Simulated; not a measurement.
Here is the system:

End structure of a constructed model of the (111) surface of fcc Ir, a layer of Ti in place of the second plane (bottom of the slab: a bare face, its two planes held):

```yaml
crystal:
  lattice:
    - [2.73720, 0.00000, 0.00000]
    - [-1.36860, 2.37048, 0.00000]
    - [0.00000, 0.00000, 27.50000]
  atoms:
    - { symbol: Ir, position: [0.33333, 0.66667, 0.29268] }
    - { symbol: Ir, position: [0.66667, 0.33333, 0.37395] }
    - { symbol: Ir, position: [0.00000, 0.00000, 0.45383] }
    - { symbol: Ir, position: [0.33333, 0.66667, 0.53800] }
    - { symbol: Ti, position: [0.66667, 0.33333, 0.61851] }
    - { symbol: Ir, position: [0.00000, 0.00000, 0.69424] }
```

Set-up: 6 atoms, 11.4 Å thick at the start with caps and adatoms (thin: gaps and levels are the slab's own); mesh 16x16x1; 0.1 eV smearing; dipole correction on; 2 atoms held, the rest relaxed; start symmetry kept, larger cells not searched; no spin, no spin-orbit, no U. In PBE it is, or lies within 0.01 eV a 1x1 cell of, the lowest of the 2 structures of its composition computed so far; subsurface sites and larger cells were not tried.

### Question
Give the work function of the top face at the level PBE run with an electronic-structure code.

### Answer
4.80 eV
